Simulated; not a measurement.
Starting structure for O on the 1x1 (101) surface of tetragonal ZrO2 (a metastable polymorph) (cut with top plane O), one in a 2x1 cell, started at the site 'top O #2'.

Host crystal: tetragonal ZrO2, with a band gap (PBE, scalar-relativistic without spin-orbit coupling).

```xyz
37
Lattice="7.2421 0.0000 0.0000 0.0000 6.4048 0.0000 0.0000 0.0000 27.0000" Properties=species:S:1:pos:R:3 pbc="T T T"
O      1.8105     3.1682     9.6942
O      5.4316     3.1682     9.6942
O      0.0000     0.4037     9.8739
O      3.6210     0.4037     9.8739
Zr     0.0000     4.3293    10.6656
Zr     3.6210     4.3293    10.6656
Zr     1.8105     1.2871    10.4884
Zr     5.4316     1.2871    10.4884
O      1.8105     5.2755    11.1661
O      5.4316     5.2755    11.1661
O      0.0000     2.4974    11.5008
O      3.6210     2.4974    11.5008
O      1.8105     1.0534    12.6117
O      5.4316     1.0534    12.6117
O      0.0000     4.6585    12.8579
O      3.6210     4.6585    12.8579
Zr     0.0000     2.2502    13.5839
Zr     3.6210     2.2502    13.5839
Zr     1.8105     5.5727    13.4161
Zr     5.4316     5.5727    13.4161
O      1.8105     3.1645    14.1421
O      5.4316     3.1645    14.1421
O      0.0000     0.3648    14.3883
O      3.6210     0.3648    14.3883
O      1.8105     5.3256    15.4992
O      5.4316     5.3256    15.4992
O      0.0000     2.5475    15.8339
O      3.6210     2.5475    15.8339
Zr     0.0000     0.1312    16.5116
Zr     3.6210     0.1312    16.5116
Zr     1.8105     3.4937    16.3345
Zr     5.4316     3.4937    16.3345
O      1.8105     1.0145    17.1261
O      5.4316     1.0145    17.1261
O      0.0000     4.6547    17.3058
O      3.6210     4.6547    17.3058
O      1.8105     1.0145    18.4658
```

Method: PBE (plane waves to 420 eV, PAW).

Set-up: 37 atoms, 7.6 Å thick at the start under the adsorbate (thin: gaps and levels are the slab's own); mesh 3x3x1; 0.01 eV smearing; dipole correction on; 16 atoms held, the rest relaxed; start symmetry kept, larger cells not searched; spin-polarised, no spin-orbit, no U, no dispersion correction. Held atoms (counted from 1): 1, 2, 3, 4, 5, 6, 7, 8, 9, 10, 11, 12, 13, 14, 15, 16.

**Question.** Which atoms move most when this structure relaxes, how far, and what energy is gained?

**Answer.** the energy falls by 2.08 eV; the adsorbate paired with a surface O atom. The run ends with a moment of 0.0 μB a cell. At the end it is bonded to O + Zr. In PBE it is, or lies within 0.03 eV of, the lowest of the starts that converged. Moves over a fifth of the largest (Å, atoms counted from 1):

```json
[
 {"atom": "O37", "Δx": "0.00", "Δy": "1.13", "Δz": "-0.44"}
]
```

Path of the relaxation:

```tsv
step	E − E_final (eV)	largest force component (eV/Å)
1	2.083	5.146
3	1.230	0.977
4	0.954	0.742
6	0.718	0.712
8	0.413	1.319
10	0.146	0.989
11	0.031	0.865
14	0.000	0.030
```
